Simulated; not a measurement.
Abridged output:

```
Relaxation: its limit of steps is 50 (relax.max_steps)
Pseudopotential: Cs, paw, valence charge 9
Pseudopotential: Pb, paw, valence charge 14
Pseudopotential: Br, paw, valence charge 7
Crystal: 5 atoms, lattice volume = 216.279 Å³
Basis set: ecut = 420 eV, 4213 PW (Γ), exchange–correlation on 90×90×90 points (8 copies of the dense FFT grid, shifted against one another)
Bands: 27, of which v1, the nominal top of the filled ones, is band 22 counted from 1 (21 counted from 0)
Symmetry: 8 space group operations
k-points: 52 of 216
Functional: x = pbe(κ = 0.804, μ = 0.2195149727645171), c = pbe(β = 0.06672455060314922)
SCF iter   1: F=—  HF=-25933.274952 eV  |F-HF|=—  |Δ(HF+E_count)|=         —  Δρ=4.98e-4  dr2=4.96e-4  ethr=1.77e-3  ⟨swp⟩=7.8  Hψ=7444  notcnv=0
SCF iter   2: F=—  HF=-25933.274598 eV  |F-HF|=—  |Δ(HF+E_count)|=   3.55e-4  Δρ=1.89e-4  dr2=9.50e-5  ethr=1.13e-6  ⟨swp⟩=3.2  Hψ=4083  notcnv=0  defer=7
SCF 1 converged in 7 iterations: F = -25933.274726 eV  dr2 = 1.31e-10
relax step   1: F+E_penalty+E_count = -25933.27472646 eV  Δ(F+E_penalty+E_count) = +0.000e0 eV  max|allowed force component| = 1.104e-29 eV/Å  Δτ_max = 0.0000 Å  (7 SCF iters, accepted)
SCF converged after 7 iterations
Free energy (F): -25933.274726 eV
Internal energy: -25933.274726 eV  (E = F + TS)
E sigma→0 (E₀):  -25933.274726 eV
Fermi energy:    3.777990 eV
--- Forces (eV/Å), atoms counted from 1 ---
  atom   1  Cs     0.00000000     0.00000000     0.00000000
  atom   2  Pb    -0.00000000     0.00000000     0.00000000
  atom   3  Br     0.00000000     0.00000000     0.00000000
  atom   4  Br     0.00000000    -0.00000000     0.00000000
  atom   5  Br    -0.00000000     0.00000000     0.00000000
--- Stress (GPa, compression-positive) ---
        0.001029      -0.086287       0.000000
       -0.086287       0.001029       0.000000
        0.000000       0.000000       0.001239
  P = ⅓ Tr σ = 0.0011 GPa (0.011 kbar)
--- Relaxed structure (1 steps of the walk, 1 accepted, 0 SCFs on fresh bases) ---
  atoms:
    - { symbol: Cs, position: [0.0, 0.0, 0.0] }
    - { symbol: Pb, position: [0.5, 0.5, 0.49999999999999994] }
    - { symbol: Br, position: [0.5000000000000001, 8.673617379884035e-19, 0.49999999999999994] }
    - { symbol: Br, position: [8.673617379884035e-19, 0.5000000000000001, 0.49999999999999994] }
    - { symbol: Br, position: [0.5, 0.5, 0.0] }
```

What was computed, and what are the main results?

CsPbBr3, 5 atoms in the cell, with PBE, no spin-orbit coupling. The last SCF converged to F = -25933.274726 eV, or -5186.6549 eV per atom, at a pressure of 0.00 GPa. The total energy compares only with runs of the same code, potentials and settings.

Spin-orbit coupling, missing from the scalar runs, can matter with Pb. The cells carry an imposed strain or load. No phonon test of stability was made. The cell was made from CsPbBr3 in the cubic perovskite structure (space group Pm-3m, No. 221) by this change: tensor shear ε_xy = +1.00 %. Many cubic perovskites are stable only at high temperature; tilts and polar distortions were not tested. This is not the structure that CsPbBr3 has at room temperature and ambient pressure.

Keys are those of the program.
